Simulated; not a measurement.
Electronic density of states of amorphous La₂₄Al₂₄O₇₂, density 5.69 g/cm³, on a 2×2×2 Γ-centred mesh with a Gaussian width of 0.1 eV; energies count from the Fermi level, whose place inside the gap is arbitrary. Cell and mesh are small, so fine structure isn't converged. These are PBE, scalar-relativistic without spin-orbit coupling (plane waves to 420 eV, PAW) values and carry that method's errors. Sampling: a 2×2×2 Γ-centred mesh; Fermi-Dirac width 0.02 eV; no spin polarisation. At PBE the levels at the filled edge of the gap are localised (band-tail or defect states), and the nearest spread-out levels lie 4.1 eV apart at the zone centre.

A CHGNet melt-quench gave the starting glass, which DFT then relaxed. O atoms were pushed apart under 1.9 Å during the dynamics, to hinder bonds among them. The hot cell started wider than the set density and was brought back towards it in steps. It is the lowest in DFT energy of 4 quenches. It is a model cell: composition and starting density were chosen by hand, and all elements were melted together. No dispersion term was used. Its density started from a set value of 5.68 and ended at 5.69 g/cm³. Cooling (nominally 100 K/ps over its main leg) ran many orders faster than in experiment, which tends to leave more defects and strain. A cell of this size samples the disorder only roughly. The volume was held where the preparation left it and the shape relaxed, at a PBE pressure of 9.3 GPa. Stress components on the final sampling reach 9.3 GPa.

(E - EF (eV), states/(eV atom)): (-12.00, 0.00); (-11.90, 0.00); (-11.80, 0.00); (-11.70, 0.00); (-11.60, 0.00); (-11.50, 0.00); (-11.40, 0.00); (-11.30, 0.00); (-11.20, 0.00); (-11.10, 0.00); (-11.00, 0.00); (-10.90, 0.00); (-10.80, 0.00); (-10.70, 0.00); (-10.60, 0.00); (-10.50, 0.00); (-10.40, 0.00); (-10.30, 0.00); (-10.20, 0.00); (-10.10, 0.00); (-10.00, 0.00); (-9.90, 0.00); (-9.80, 0.00); (-9.70, 0.00); (-9.60, 0.00); (-9.50, 0.00); (-9.40, 0.00); (-9.30, 0.00); (-9.20, 0.00); (-9.10, 0.00); (-9.00, 0.00); (-8.90, 0.00); (-8.80, 0.00); (-8.70, 0.00); (-8.60, 0.00); (-8.50, 0.00); (-8.40, 0.03); (-8.30, 0.11); (-8.20, 0.13); (-8.10, 0.09); (-8.00, 0.11); (-7.90, 0.14); (-7.80, 0.18); (-7.70, 0.19); (-7.60, 0.24); (-7.50, 0.22); (-7.40, 0.16); (-7.30, 0.18); (-7.20, 0.21); (-7.10, 0.23); (-7.00, 0.23); (-6.90, 0.22); (-6.80, 0.24); (-6.70, 0.31); (-6.60, 0.37); (-6.50, 0.38); (-6.40, 0.38); (-6.30, 0.36); (-6.20, 0.37); (-6.10, 0.38); (-6.00, 0.42); (-5.90, 0.47); (-5.80, 0.48); (-5.70, 0.52); (-5.60, 0.53); (-5.50, 0.56); (-5.40, 0.56); (-5.30, 0.58); (-5.20, 0.59); (-5.10, 0.62); (-5.00, 0.67); (-4.90, 0.69); (-4.80, 0.71); (-4.70, 0.73); (-4.60, 0.74); (-4.50, 0.80); (-4.40, 0.84); (-4.30, 0.85); (-4.20, 0.85); (-4.10, 0.88); (-4.00, 0.92); (-3.90, 0.91); (-3.80, 0.94); (-3.70, 0.94); (-3.60, 0.98); (-3.50, 1.04); (-3.40, 1.07); (-3.30, 1.05); (-3.20, 1.04); (-3.10, 1.01); (-3.00, 1.00); (-2.90, 1.01); (-2.80, 0.96); (-2.70, 0.91); (-2.60, 0.86); (-2.50, 0.75); (-2.40, 0.67); (-2.30, 0.54); (-2.20, 0.38); (-2.10, 0.24); (-2.00, 0.13); (-1.90, 0.09); (-1.80, 0.03); (-1.70, 0.00); (-1.60, 0.00); (-1.50, 0.00); (-1.40, 0.00); (-1.30, 0.00); (-1.20, 0.00); (-1.10, 0.00); (-1.00, 0.00); (-0.90, 0.00); (-0.80, 0.00); (-0.70, 0.00); (-0.60, 0.00); (-0.50, 0.00); (-0.40, 0.00); (-0.30, 0.00); (-0.20, 0.00); (-0.10, 0.00); (0.00, 0.00); (0.10, 0.00); (0.20, 0.00); (0.30, 0.00); (0.40, 0.00); (0.50, 0.00); (0.60, 0.00); (0.70, 0.00); (0.80, 0.00); (0.90, 0.00); (1.00, 0.00); (1.10, 0.00); (1.20, 0.00); (1.30, 0.00); (1.40, 0.00); (1.50, 0.00); (1.60, 0.00); (1.70, 0.00); (1.80, 0.03); (1.90, 0.12); (2.00, 0.28); (2.10, 0.39); (2.20, 0.43); (2.30, 0.69); (2.40, 0.99); (2.50, 1.23)

The level gap on this mesh is 3.79 eV; the broadening fills part of it in the curve.
